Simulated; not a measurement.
Start of a relaxation of Os 2H with hex-I1-pair stacking, 8 layers:

```yaml
crystal:
  lattice:
    - [2.75473, 0.00000, 0.00000]
    - [-1.37737, 2.38567, 0.00000]
    - [0.00000, 0.00000, 17.38210]
  atoms:
    - { symbol: Os, position: [0.00000, 0.00000, 0.00000] }
    - { symbol: Os, position: [0.33333, 0.66666, 0.12500] }
    - { symbol: Os, position: [0.00000, 0.00000, 0.25000] }
    - { symbol: Os, position: [0.33333, 0.66666, 0.37500] }
    - { symbol: Os, position: [0.00000, 0.00000, 0.50000] }
    - { symbol: Os, position: [0.66667, 0.33333, 0.62500] }
    - { symbol: Os, position: [0.00000, 0.00000, 0.75000] }
    - { symbol: Os, position: [0.66667, 0.33333, 0.87500] }
```

All values below come from PBE (plane waves to 420 eV, PAW). No spin–orbit coupling. Its k-point mesh 21×21×3, Fermi–Dirac width 0.05 eV.

Held fixed: cell quantities a, b, gamma; free forces relaxed under 0.01 eV/Å.

Q: What does it relax into, and how much energy is released?

A: The energy falls by 0.044 eV, and the end has space group P6_3/mmc, which the start had and the run cannot lower.

```yaml
crystal:
  lattice:
    - [2.75473, 0.00000, 0.00000]
    - [-1.37737, 2.38567, 0.00000]
    - [0.00000, 0.00000, 17.46737]
  atoms:
    - { symbol: Os, position: [0.00000, 0.00000, 0.00000] }
    - { symbol: Os, position: [0.33333, 0.66667, 0.12663] }
    - { symbol: Os, position: [0.00000, 0.00000, 0.25000] }
    - { symbol: Os, position: [0.33333, 0.66667, 0.37337] }
    - { symbol: Os, position: [0.00000, 0.00000, 0.50000] }
    - { symbol: Os, position: [0.66667, 0.33333, 0.62663] }
    - { symbol: Os, position: [0.00000, 0.00000, 0.75000] }
    - { symbol: Os, position: [0.66667, 0.33333, 0.87337] }
```
